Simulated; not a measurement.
## Rh: uniaxial strain ε_zz = −1.00 %

Take Rh in the fcc (Cu type) structure (space group Fm-3m, No. 225; a = 3.832 Å; relaxed with 0.1 eV smearing) as the base. Axes: x, y, z lie along the cube axes.

Modification: the cell is compressed by 1.00 % along z with no lateral relaxation, atoms relaxed at fixed cell.

Level of theory: PBE/PAW, no spin-orbit coupling. k-mesh 29×29×29 (Γ-centred); smearing 0.1 eV (Fermi–Dirac).

The volume per atom drops by 0.14 Å³ (14.07 Å³ → 13.93 Å³) and the space group goes from Fm-3m (No. 225) to I4/mmm (No. 139). The shortest interatomic distance falls by 0.014 Å to 2.696 Å and the energy rises by 1.8 meV/atom. The pressure (mean of the normal stresses, compression positive) goes from zero to 2.6 GPa and the band gap remains zero. The stress (xx, yy, zz, yz, xz, xy; compression positive) comes out as (1.9, 1.9, 4.2, 0.0, 0.0, 0.0) GPa.

Final structure:

```
Rh
1.0
    0.00000     1.91600     1.89684
    1.91600     0.00000     1.89684
    1.91600     1.91600     0.00000
Rh
1
Direct
  0.00000   0.00000   0.00000
```

Cost of the whole job for the changed cell (relaxation, final SCF and bands): around 40 core-seconds (rough).

Whether these cells are dynamically stable was not tested. The final runs are not spin-polarised.
